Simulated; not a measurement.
Consider a (0001) superlattice of 6 layers of GaN and 6 of InN (both in the wurtzite type), in-plane lattice that of InN; the cell holds Ga6N12In6.

Computed with PBE (plane waves to 420 eV, PAW). Spin–orbit coupling is left out; PBE gaps are too small against experiment. Its k-point mesh 12×12×1, Fermi–Dirac width 0.01 eV.

Predict its period and gap.


* **period**: 32.30 Å
* **in-plane lattice vector**: 3.581 Å
* **strain of bulk GaN held on this lattice, in plane and along the normal**: +11.27 %, then -5.10 %
* **PBE gap of the superlattice over the mesh and listed points off it**: under 0.05 eV, a closing that PBE's small gaps can cause
